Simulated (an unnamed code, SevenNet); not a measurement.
# ZrGe (Pnma, No. 62; start mp-1025513): equilibrium volume per atom by level of theory

No measured value is used here.

Problem. Put these levels in order of the equilibrium volume per atom that they give for ZrGe (Pnma, No. 62; start mp-1025513), smallest first: PBE (unnamed code), PBE-D3(BJ) (unnamed code), PBE-D4 (unnamed code), SevenNet-0 (SevenNet).

Solution. PBE-D3(BJ) (18.35 Å³/atom), PBE-D4 (18.61 Å³/atom), PBE (19.00 Å³/atom), SevenNet-0 (19.23 Å³/atom)

PBE-D3(BJ), PBE, PBE-D4, SevenNet-0: the relaxation could not lower the start's symmetry, so the cell can be a saddle point above a distorted one. The unnamed code's density-functional and Hartree–Fock values are scalar-relativistic unless marked +SOC, with PAW data made under PBE.

Machine-learned potentials (SevenNet-0) are trained on DFT data, which may include these solids.

A start named mp-… is a Materials Project structure, which can be a computed phase never made.
